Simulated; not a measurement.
CsPbBr3 under a change: biaxial strain −1.20 %, plane normal [001], relaxed out of plane

The reference is CsPbBr$_{3}$ in the cubic perovskite structure (space group Pm-3m, No. 221; a = 6.003 Å). Axes: x, y, z lie along the cube axes.

Perturbation: biaxial strain −1.20 %, plane normal [001], relaxed out of plane (Cartesian); in-plane vectors clamped, the third vector and the atoms free.

Level of theory: plane-wave PAW DFT at the PBE level (unnamed code 420 eV), no spin-orbit coupling. Settings: 6×6×6 k-points, 0.05 eV Fermi–Dirac smearing.

```tsv
quantity	base	changed	shift
space group	Pm-3m (No. 221)	P4/mmm (No. 123)	–
energy relative to the base (free energy F)	0 meV/atom	+1.9 meV/atom	+1.9 meV/atom
pressure (mean of the normal stresses, compression positive)	0.00 GPa	0.41 GPa	+0.41 GPa
band gap	1.78 eV	1.64 eV	-0.14 eV
gap character	–	direct at A	–
electron mass	–	0.091 mₑ out of plane, 0.80 mₑ in plane (at R)	–
out-of-plane strain	–	+0.38 %	–
ratio −ε⊥/ε∥	–	0.32	–
mean in-plane stress (compression positive)	–	+0.6 GPa	–
```

With Pb present, leaving out spin-orbit coupling can change the band edges. Masses are band curvatures over ±0.01 Å⁻¹ around the edge. Stability against distortions was not tested. Many cubic perovskites are stable only at high temperature; tilts and polar distortions were not tested. This is not the structure that CsPbBr3 has at room temperature and ambient pressure. k-point labels follow each cell's own Brillouin zone.
